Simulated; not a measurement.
V3Ge: response to strain

The parent structure is V₃Ge in the A15 (Cr3Si type) structure (space group Pm-3n, No. 223; a = 4.7380 Å; weakly magnetic in r2SCAN (sensitive to the mesh)). Axes: x, y, z lie along the cube axes.

Strains are applied to the cell and any free atomic positions relax; under biaxial strain the out-of-plane vector relaxes too.

The values are results of r2SCAN (PAW, spin-orbit coupling left out), earlier PAW set, not measurements.

Notes on the quantities. energy relative to the base: free energy F.

```csv
variant,energy relative to the base,volume per atom,space group,largest site moment
base,0 meV/atom,13.30 Å³,Pm-3n (No. 223),0.11 μB
"biaxial strain −1.71 %, plane normal [110], relaxed out of plane",(withheld),13.08 Å³,Cccm (No. 66),0.08 μB
"biaxial strain +0.76 %, plane normal [110], relaxed out of plane",(withheld),13.38 Å³,Cccm (No. 66),0.10 μB
isotropic strain +1.74 %,+21 meV/atom,14.00 Å³,Pm-3n (No. 223),0.10 μB
isotropic strain +3.90 %,+99 meV/atom,14.91 Å³,Pm-3n (No. 223),0.08 μB
uniaxial strain ε_xx = −5.37 %,(withheld),12.58 Å³,P4_2/mmc (No. 131),0.00 μB
uniaxial strain ε_yy = −3.01 %,(withheld),12.90 Å³,P4_2/mmc (No. 131),0.00 μB
tensor shear ε_yz = +1.52 %,+2.2 meV/atom,13.29 Å³,Cccm (No. 66),0.11 μB
tensor shear ε_xz = −0.52 %,+0.3 meV/atom,13.30 Å³,Cccm (No. 66),0.11 μB
```

What belongs in the blanks?


- biaxial strain −1.71 %, plane normal [110], relaxed out of plane, energy relative to the base: +7.0 meV/atom
- biaxial strain +0.76 %, plane normal [110], relaxed out of plane, energy relative to the base: +1.2 meV/atom
- uniaxial strain ε_xx = −5.37 %, energy relative to the base: +40 meV/atom
- uniaxial strain ε_yy = −3.01 %, energy relative to the base: +12 meV/atom

Real V₃Ge is a superconductor without magnetic order; the small moments here come from r2SCAN, which tends to overestimate magnetism in metals. Without a gap, meshes like the base's 10×10×10 leave anisotropic stresses uncertain by several tenths of a GPa, and small strain energies with them. Stability against distortions was not tested. Seeded moments were not kept for uniaxial strain ε_xx = −5.37 % and uniaxial strain ε_yy = −3.01 %.
